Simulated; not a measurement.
# Mn on a Pd site (middle of the slab) in a 3x3 cell of the 1x1 (111) surface of fcc Pd

These are PBE (plane waves to 420 eV, PAW) values and carry that method's errors.

Slab: 36 atoms, 6.8 Å thick at the start (thin: gaps and levels are the slab's own); k 4x4x1, smearing 0.1 eV, dipole-corrected; 9 atoms held, the rest relaxed; start symmetry kept, larger cells not searched; spin-polarised, no spin-orbit, no U.

| Item | Value |
|---|---|
| formation energy against fcc-type Mn, layered antiferromagnet, fcc Pd | -29.9 kcal/mol |
| work function of the top face | 5.24 eV |
| change of the work function | 0.003 eV |
| change of the step from the bottom to the top vacuum level, against the clean slab | 0.033 eV |
| energy released by relaxation | 0.041 eV |
| magnetic moment of the cell | 6.50 μB |
| largest move of a host atom | 0.06 Å |
